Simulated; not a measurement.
**PBE against r2SCAN: AlSb, pressure 0.9 GPa**

Take AlSb in the zinc blende structure (space group F-43m, No. 216; a = 6.2256 Å) as the base.

(Cell as relaxed with PBE.)

Levels (PAW, earlier PAW set): PBE (420 eV, without spin-orbit coupling); r2SCAN (500 eV, scalar-relativistic without spin-orbit coupling).

Each level relaxes its own structure.

| base | PBE | r2SCAN |
|---|---|---|
| volume per atom | 30.16 Å³ | 29.47 Å³ |
| lattice parameter a | 6.226 Å | 6.177 Å |
| band gap | 1.24 eV | 1.51 eV |

Perturbation: cell and atoms relaxed at a pressure of 0.9 GPa.

```tsv
quantity	PBE	r2SCAN
band gap	1.25 eV	1.49 eV
shortest interatomic distance	2.680 Å	2.661 Å
```

PBE's band gap lies 0.24 eV below r2SCAN's; PBE's shortest interatomic distance lies 0.019 Å above r2SCAN's (0.7 %). Neither level is exact; r2SCAN is the comparison here, not a measurement.

Spin-orbit coupling, missing from the scalar runs, can matter with Sb. Load acts through the strain it causes; cell and atoms are relaxed under it. No phonon test of stability was made.
